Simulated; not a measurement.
```
CELL_PARAMETERS angstrom
      2.85412     0.00000     0.00000
     -1.42706     2.47174     0.00000
      0.00000     0.00000    25.89464
ATOMIC_POSITIONS crystal
  Al 0.00000 0.00000 0.99915
  Al 0.33333 0.66667 0.08983
  Al 0.00000 0.00000 0.18119
  Al 0.33333 0.66667 0.27240
  Al 0.00000 0.00000 0.36353
  Al 0.33333 0.66667 0.45465
  Al 0.00000 0.00000 0.54578
  Al 0.33333 0.66667 0.63699
  Al 0.00000 0.00000 0.72835
  Al 0.33333 0.66667 0.81903
  Al 0.66667 0.33333 0.90909
```

All values below come from PBE (plane waves to 420 eV, PAW). Spin–orbit coupling is left out. Its k-point mesh 27×27×4, Fermi–Dirac width 0.1 eV.

**Question.** This stack holds a planar fault. Which, and at what energy?

**Answer.** 1 × E fault in 2H of Al (in a parent form that need not be the stable one), layers chhhhhhhhcc; about -245 mJ/m² each.
